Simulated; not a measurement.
**YMn₂ in the cubic Laves (MgCu2 type) structure (space group Fd-3m, No. 227; ferromagnetic)**

```xyz
6
Lattice="0.0000 3.5610 3.5610 3.5610 0.0000 3.5610 3.5610 3.5610 0.0000" Properties=species:S:1:pos:R:3 pbc="T T T"
Y      5.3414     5.3414     5.3414
Y      3.5610     3.5610     3.5610
Mn     0.8902     0.8902     0.8902
Mn     0.8902     2.6707     2.6707
Mn     2.6707     2.6707     0.8902
Mn     2.6707     0.8902     2.6707
```

Level of theory: PBEsol (PAW, spin-orbit coupling left out). Γ-centred 11×11×11 mesh, Fermi–Dirac width 0.05 eV.

```yaml
volume_per_atom: 15.05 Å³
density: 7.31 g/cm³
band_gap: zero
magnetic_state: ferromagnetic
total_energy: -3844.057 eV/atom (σ→0; compares only within this code and set-up)
```

The magnetic state is the one reached from the starting moments; the real material's order can differ, and small cells can't hold many antiferromagnetic ones. No phonon test of stability was made. Seeded moments were not kept for the base.
